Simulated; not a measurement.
**Mo: energy against volume**

Mo (bcc, Im-3m, 15.332 Å³/atom at rest, cube axes along x, y and z) under an equal strain ε along all three axes. PBEsol in a plane-wave DFT program (PAW, default set), 420 eV, 29×29×29 Γ-centred mesh, Fermi-Dirac smearing 0.10 eV; ions are relaxed within the symmetry of each cell.

Here V stands for volume and E for E less E0.

| volume (Å³/atom) | E less E0 (meV/atom) | pressure (GPa) |
|---|---|---|
| 13.993 | ? | ? |
| 14.430 | 51.21 | 19.21 |
| 14.652 | 28.31 | 13.93 |
| 14.876 | 12.34 | 8.98 |
| 15.103 | 3.00 | 4.34 |
| 15.332 | 0.00 | 0.00 |
| 15.563 | 3.04 | -4.06 |
| 15.796 | 11.84 | -7.85 |
| 16.032 | 26.12 | -11.38 |
| 16.270 | 45.61 | -14.66 |

Using the third-order Birch-Murnaghan form, a cubic in V^(-2/3), estimate the missing E at V = 13.993 from the other rows, showing the fit.

With u = V^(-2/3) - 0.162, the rows have u = 0.006716, 0.005007, 0.003327, 0.001666, 0.000032, -0.001575, -0.003157, -0.004720, -0.006257. Least squares gives E = 0.008 - 121.05·u + 1149317·u² + 605298·u³. Residuals (row less fit): -0.008, 0.019, -0.009, 0.001, -0.005, -0.007, 0.014, -0.001, -0.003; standard error 0.013 (degrees of freedom: 5). Its minimum lies at u = 0.000053, so V0 = (0.162053)^(-3/2) = 15.33. There d²E/du² = 2299000 and d³E/du³ = 3632000, so B0 = (4/9) × 15.33^(-7/3) × 2299000 × 0.160218 = 280 GPa (the last factor turns the table's units into GPa). At the withheld row, u = 0.010210, so E = 0.008 - 121.05 × 0.010210 + 1149317 × 0.010210² + 605298 × 0.010210³ = 119.226 meV/atom. The calculation gives 119.07 meV/atom, 0.156 meV/atom below the prediction (0.1 % of the range of E in the table). The row lies outside the fitted rows, so this is an extrapolation. From the scatter of the fitted rows alone, a prediction at this place has a standard error of 0.060 meV/atom, so the miss is 2.6 times that.

In a metal these values are sensitive to mesh and smearing; energies are taken to zero smearing, stresses follow the free energy. Other structures, which can take over under pressure, weren't tried. Rows are the converged runs of the series near zero and its far end; series whose fitted rows scatter by over a few per cent of the range, as at a crossing or softening among them, aren't shown in this form.
